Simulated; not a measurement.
GaAs (F-43m) under hydrostatic pressure: band gap by PBEsol with spin-orbit coupling, rigid bands (plane waves, PAW). The unloaded cell, whose axes the loads refer to:

```
GaAs
1.0
    0.00000     2.82935     2.82935
    2.82935     0.00000     2.82935
    2.82935     2.82935     0.00000
Ga As
1 1
Direct
  0.00000   0.00000   0.00000
  0.25000   0.25000   0.25000
```

```json
[
 {"hydrostatic pressure (GPa)": "0", "volume per atom (Å³)": "22.65", "band gap (eV)": "?"},
 {"hydrostatic pressure (GPa)": "2", "volume per atom (Å³)": "22.04", "band gap (eV)": "0.52"},
 {"hydrostatic pressure (GPa)": "5", "volume per atom (Å³)": "21.28", "band gap (eV)": "0.78"},
 {"hydrostatic pressure (GPa)": "10", "volume per atom (Å³)": "20.26", "band gap (eV)": "1.00"}
]
```

**Question.** Fit a straight line to band gap against the load over the rows given, and predict the row at 0 GPa.

**Answer.** The means are x̄ = 5.667 GPa and ȳ = 0.7667; Σ(x − x̄)(y − ȳ) = 1.907 and Σ(x − x̄)² = 32.67, so the slope is 58.4 meV per GPa, and the rows given lie within 52 meV of the line. At 0 GPa the line gives 0.44 eV; the calculation gives 0.32 eV, 36 % from it, so the trend bends or changes character over this range.

**Question.** With all rows, what average slope dE_g/d ln V follows, and is it the deformation potential of the direct gap?

**Answer.** A line through E_g against ln V has the slope -6.1 eV, so the gap opens under compression. This isn't the deformation potential of the direct gap: up to 5 GPa the conduction band minimum is the light valley at Γ, but at 10 GPa it is the heavy valley near X (density-of-states mass 1.4 against 0.05 electron masses at 5 GPa, at 300 K). The gap has become indirect, which flattens the line.

 Stresses and pressures are the targets of the relaxation. Gaps are resolved to about 0.01 eV. The structure type is held at every load. Geometry: cell and atoms relaxed with PBEsol.
